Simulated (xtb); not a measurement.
xtb 6.7.1, GFN1-xTB: Cu(amdMe)2(tmeda), charge 0, multiplicity 2, 55 atoms. The geometry is a generated start, not checked to be a minimum at this level.

```
Item                                                                                                            Value
------------------------  -------------------------------------------------------------------------------------------
method                                                                                                       GFN1-xTB
--acc                                                                                                     1 (default)
--etemp (K)                                                                                             300 (default)
detailed input (--input)  none: ANC optimiser, Lindh (1995) Hessian, microcycle=20, maxdispl=1.0, hlow=0.01 (default)
basis functions                                                                                                   158
valence electrons                                                                                                 131
```

Charge 0 and multiplicity 2 are set for this test and not shown to be the ground state. GFN-xTB has no spin term: --uhf 1 sets the occupations alone.

The structure is relaxed from this start with --opt LEVEL for the levels crude, sloppy, loose, lax, normal, tight, vtight, extreme, once each. Up to the end of the extreme run atoms move by at most 0.58 Å along an axis.

What is the loosest level that ends within 5 meV of the extreme run, and how many cycles does it take?

lax: 17 cycles against 63, ending 2.3 meV above.

```tsv
level	cycles	energy above the extreme run (meV)	gradient norm (eV/Å)
crude	6	15	0.22
sloppy	7	13	0.090
loose	9	10	0.13
lax	17	2.3	0.072
normal	22	1.5	0.016
tight	43	0.092	0.0075
vtight	46	0.076	0.0046
extreme	63	—	0.0015
```
